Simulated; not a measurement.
## AlB2-type AlB2

All values below come from r²SCANh (plane waves, PAW).

Settings: plane-wave cutoff 520 eV, 12×12×8 k mesh (along the axes of the cell as run), Fermi–Dirac smearing 0.05 eV, scalar-relativistic PAW data made under PBE.

Cell (relaxed at this level):

Space group P6/mmm (No. 191); a = b = 2.9891 Å, c = 3.2695 Å, α = β = 90.00°, γ = 120.00°

| atom | site | symmetry | x | y | z |
|---|---|---|---|---|---|
| Al | 1a | 6/mmm | 0.0000 | 0.0000 | 0.0000 |
| B | 2d | -6m2 | 0.3333 | 0.6667 | 0.5000 |

```yaml
lattice_parameter_a: 2.989 Å
c axis length: 3.269 Å
```

Measured, for comparison: lattice constant a 3.006 Å, lattice parameter c 3.255 Å (300 K, no zero-point or thermal correction, Al-deficient sample, Al0.89B2; as tabulated in Loa et al. (2002), arXiv:cond-mat/0206051). Computed (rounded) less measured: lattice constant a -0.6 %, lattice parameter c +0.4 %. A static lattice is as a rule a little smaller and stiffer than an uncorrected measurement, which narrows the difference in the lattice constant a and would widen misses of the other sign.

It cost roughly 23 core-minutes of CPU time.
